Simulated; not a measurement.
A 62-atom cell of Co vacancy + Si vacancy in CoSi (P2_13), charge 0, off equilibrium (a step of a relaxation). These are PBE, PAW (plane waves to 420 eV) values and carry that method's errors. 4×4×4 shifted k-points, no spin polarisation. The relaxation began from host sites. No random moves were made. The vacancy pair leaves the cell without symmetry (P1).

```
62
Lattice="8.861 0.000 0.000 0.000 8.861 0.000 0.000 0.000 8.861" Properties=species:S:1:pos:R:3 pbc="T T T"
Co     1.573     3.788     2.858
Co     2.858     1.573     3.788
Co     3.788     2.858     1.573
Si     1.520     2.910     0.695
Si     2.910     0.695     1.520
Si     3.736     3.736     3.736
Co     0.642     0.642     5.073
Co     1.573     3.788     7.288
Co     2.858     1.573     8.218
Co     3.788     2.858     6.003
Si     0.695     1.520     7.340
Si     1.520     2.910     5.125
Si     2.910     0.695     5.951
Si     3.736     3.736     8.166
Co     0.642     5.073     0.642
Co     1.573     8.218     2.858
Co     2.858     6.003     3.788
Co     3.788     7.288     1.573
Si     0.695     5.951     2.910
Si     1.520     7.340     0.695
Si     2.910     5.125     1.520
Si     3.736     8.166     3.736
Co     0.642     5.073     5.073
Co     1.573     8.218     7.288
Co     2.858     6.003     8.218
Co     3.788     7.288     6.003
Si     0.695     5.951     7.340
Si     1.520     7.340     5.125
Si     2.910     5.125     5.951
Si     3.736     8.166     8.166
Co     5.073     0.642     0.642
Co     6.003     3.788     2.858
Co     7.288     1.573     3.788
Co     8.218     2.858     1.573
Si     5.125     1.520     2.910
Si     5.951     2.910     0.695
Si     7.340     0.695     1.520
Si     8.166     3.736     3.736
Co     5.073     0.642     5.073
Co     6.003     3.788     7.288
Co     7.288     1.573     8.218
Co     8.218     2.858     6.003
Si     5.125     1.520     7.340
Si     5.951     2.910     5.125
Si     7.340     0.695     5.951
Si     8.166     3.736     8.166
Co     5.073     5.073     0.642
Co     6.003     8.218     2.858
Co     7.288     6.003     3.788
Co     8.218     7.288     1.573
Si     5.125     5.951     2.910
Si     5.951     7.340     0.695
Si     7.340     5.125     1.520
Si     8.166     8.166     3.736
Co     5.073     5.073     5.073
Co     6.003     8.218     7.288
Co     7.288     6.003     8.218
Co     8.218     7.288     6.003
Si     5.125     5.951     7.340
Si     5.951     7.340     5.125
Si     7.340     5.125     5.951
Si     8.166     8.166     8.166
```

Problem. Which atoms (counted from 1) feel the largest forces, and how much energy is released by the end of this relaxation?

Solution. 
```
atom     Fx     Fy     Fz  size (eV/Å)
----  -----  -----  -----  -----------
Si62   0.72   0.72   0.73         1.26
Si37   0.96   0.11  -0.08         0.97
Si38   0.46  -0.66  -0.35         0.88
Si54   0.46   0.65  -0.35         0.87
Si20  -0.60   0.60   0.04         0.85
Si12  -0.28  -0.46  -0.66         0.85
```
Relaxation lowers the energy by 0.55 eV.
